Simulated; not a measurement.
Here is the system:

```
LiNbO3
1.0
    2.47961     1.43160     4.36612
   -2.47961     1.43160     4.36612
    0.00000    -2.86321     4.36612
Li Nb O
2 2 6
Direct
  0.75000   0.75000   0.75000
  0.25000   0.25000   0.25000
  0.00000   0.00000   0.00000
  0.50000   0.50000   0.50000
  0.60798   0.89202   0.25000
  0.39202   0.10798   0.75000
  0.25000   0.60798   0.89202
  0.75000   0.39202   0.10798
  0.89202   0.25000   0.60798
  0.10798   0.75000   0.39202
```

No spin polarisation.

Calculations: PBE, spin-orbit coupling left out. Γ-centred 8×8×8 mesh, Fermi–Dirac width 0.05 eV.

Q: What band gap does the calculation give?

A: 2.85 eV.

Q: Estimate the space group.

A: R-3c (No. 167).

Q: Predict the smallest direct gap.

A: 2.94 eV.

Q: What gap character does the calculation give?

A: Indirect, Γ → F.

The cells carry an imposed strain or load. Stability against distortions was not tested. The cell was made from LiNbO3 (space group R-3c, No. 167) by this change: isotropic strain −5.05 %.
